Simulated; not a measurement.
We look at the formation energy of MgC6 (R-3m) from the elements. Reaction: Mg (hcp) + 6 C (graphite) → MgC6 (R-3m). Negative: the products are lower in energy. The value is per atom of the solid.

MgC6 (R-3m), 7 atoms in the cell; this is a structure built by hand that this text hasn't matched to a measured one, k-point mesh 10×10×10 on the run's own vectors.
```xyz
7
Lattice="-2.1710 3.7603 0.0000 -4.3421 0.0000 0.0000 -2.1710 1.2534 3.9373" Properties=species:S:1:pos:R:3 pbc="T T T"
C     -5.0639     3.7571     1.9687
C     -5.7857     2.5069     1.9687
C     -3.6202     3.7571     1.9687
Mg    -4.3421     5.0138     3.9373
C     -2.8984     2.5069     1.9687
C     -5.0639     1.2567     1.9687
C     -3.6202     1.2567     1.9687
```

Mg (hcp, P6₃/mmc), 2 atoms in the cell, k-point mesh 24×24×12 on the run's own vectors. Conventional cell: a = 3.137 Å, b = 3.137 Å, c = 5.101 Å, α = 90.00°, β = 90.00°, γ = 120.00°.

C (graphite, P6₃/mmc), 4 atoms in the cell, k-point mesh 18×18×6 on the run's own vectors. Conventional cell: a = b = 2.465 Å, c = 6.742 Å, α = β = 90.00°, γ = 120.00°.

Computed with an electronic-structure code (plane waves, PAW), the program's default PAW set, cutoff 420 eV, 500 eV for r2SCAN. The structures are at rest with PBE+D3(BJ); other levels are single points on them. Neutral cells; Fermi-Dirac smearing of at most 0.10 eV in the solids, energies taken to zero width. The lattices are those relaxed with PBE+D3(BJ), so at other levels the solids can be strained, which adds to the spread. A dispersion term (D3(BJ), or D4 for r2SCAN) was computed beside these levels and is taken off wherever the name lacks it. Static lattices, no vibrational contributions. Cells are local rest points, mostly with their start's symmetry.

Q: Estimate the value that PBE returns for this input.

A: 0.25 eV/atom, for Mg (hcp) + 6 C (graphite) → MgC6 (R-3m).

Q: What do the other levels give, and how wide is the spread?

A: 
| Method | value (eV/atom) | less PBE |
|---|---|---|
| r2SCAN | 0.24 | -0.01 |

The levels span only 0.01 eV/atom, too little to tell them apart.

The program is an electronic-structure code.
